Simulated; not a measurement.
**A computed series for In2Pt: pressure series**

The parent structure is In$_{2}$Pt (space group Fm-3m, No. 225; a = 6.4043 Å).

Cell and atoms are relaxed at each pressure.

Computed with an electronic-structure code, r2SCAN, PAW, cutoff 500 eV, without spin-orbit coupling.

Notes on the quantities. enthalpy: H = E + PV relative to the base's energy.

| case | enthalpy | density |
|---|---|---|
| base | – | 10.74 g/cm³ |
| pressure −2 GPa | -0.28 eV/atom | ? |
| pressure −1 GPa | -0.14 eV/atom | 10.64 g/cm³ |
| pressure 1.8 GPa | +0.24 eV/atom | ? |
| pressure 4.2 GPa | +0.56 eV/atom | 11.13 g/cm³ |
| pressure 9 GPa | +1.19 eV/atom | 11.52 g/cm³ |
| pressure 18 GPa | +2.30 eV/atom | ? |
| pressure 30 GPa | +3.71 eV/atom | 12.82 g/cm³ |
| pressure 45 GPa | +5.38 eV/atom | 13.54 g/cm³ |
| pressure 60 GPa | +6.97 eV/atom | 14.16 g/cm³ |

Problem. Fill in the withheld entries from the trend.

Solution. 
- pressure −2 GPa, density: 10.53 g/cm³
- pressure 1.8 GPa, density: 10.91 g/cm³
- pressure 18 GPa, density: 12.13 g/cm³

Load acts through the strain it causes; cell and atoms are relaxed under it. Stability against distortions was not tested. Competing high-pressure phases were not computed. All final runs are without spin polarisation.
